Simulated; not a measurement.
# Au: response to strain

Base system: Au in the fcc (Cu type) structure (space group Fm-3m, No. 225; relaxed with 0.1 eV smearing).

```
Au
1.0
    0.00000     2.07894     2.07894
    2.07894     0.00000     2.07894
    2.07894     2.07894     0.00000
Au
1
Direct
  0.00000   0.00000   0.00000
```

Cartesian axes are those of the cell as printed.

Strains are applied to the cell and any free atomic positions relax.

Level of theory: DFT with PBE, PAW potentials and a 420 eV plane-wave cutoff, without spin-orbit coupling.

Notes on the quantities. energy relative to the base: free energy F; pressure: mean of the normal stresses, compression positive.

| case | energy relative to the base | shortest interatomic distance | pressure |
|---|---|---|---|
| base | 0 meV/atom | 2.940 Å | 0.0 GPa |
| tensor shear ε_xy = +0.57 % | +0.1 meV/atom | 2.923 Å | 0.0 GPa |
| tensor shear ε_xy = +0.29 % | 0.0 meV/atom | [?] | 0.0 GPa |
| tensor shear ε_xy = +2.00 % | [?] | 2.881 Å | 0.2 GPa |
| tensor shear ε_xy = +0.86 % | +0.3 meV/atom | 2.915 Å | 0.0 GPa |
| tensor shear ε_xy = +1.14 % | [?] | 2.907 Å | 0.1 GPa |
| tensor shear ε_xy = +1.43 % | +1.0 meV/atom | 2.898 Å | 0.1 GPa |
| tensor shear ε_xy = +1.71 % | [?] | 2.890 Å | 0.2 GPa |

### Question
Complete the table.

### Answer

- tensor shear ε_xy = +0.29 %, shortest interatomic distance: 2.932 Å
- tensor shear ε_xy = +2.00 %, energy relative to the base: +2.1 meV/atom
- tensor shear ε_xy = +1.14 %, energy relative to the base: +0.6 meV/atom
- tensor shear ε_xy = +1.71 %, energy relative to the base: +1.5 meV/atom

Stability against distortions was not tested.
